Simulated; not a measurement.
Substrate model: Si(100) 2x1 dimer surface, one row of 4 dimers, 5 layers, bottom layer H-capped and fixed, every top atom capped by H; cell 7.7 x 15.3 Å; two neighbouring H replaced by OH; about 5 Å thick over the host's atoms, 24 atoms held; the lower dihydride is canted and the layers over it are shifted sideways by a few tenths of an Å, alike in all states. All values below come from PBE-D3(BJ) (plane waves to 420 eV, PAW). Sampling: 2x1x1 k points. Some slab states were started with spin and the others were run without it. Results hold for this slab, coverage and mesh. No zero-point or entropy terms are included. Each state was relaxed from one prepared geometry.

End state of this step: H2O attacks the fragment of SiCl4 (twice exchanged) and HCl forms. Atoms near the product:

```csv
atom,x (Å),y (Å),z (Å)
Si(32),1.589,8.319,7.664
Si(34),4.227,8.325,7.669
H(60),1.112,12.123,9.005
H(61),4.635,12.120,9.008
O(62),5.369,8.394,8.912
O(64),0.517,8.378,8.994
Si(a0),-0.925,7.751,9.517
Cl(a2),-0.927,8.140,11.525
Cl(a4),2.750,9.853,10.769
O(c0),-1.000,6.152,9.174
H(c1),1.615,9.344,10.380
H(c2),-0.194,5.614,9.278
```

Question: What energy does it take to move HCl into the gas, one a cell, with the surface relaxed behind it, and what are its closest contacts before it leaves?

Answer: 0.31 eV. Its closest contacts to the rest of the cell: H(c1)...O(64) 2.01 Å, H(c1)...Si(32) 2.90 Å, H(c1)...Cl(a2) 3.04 Å.
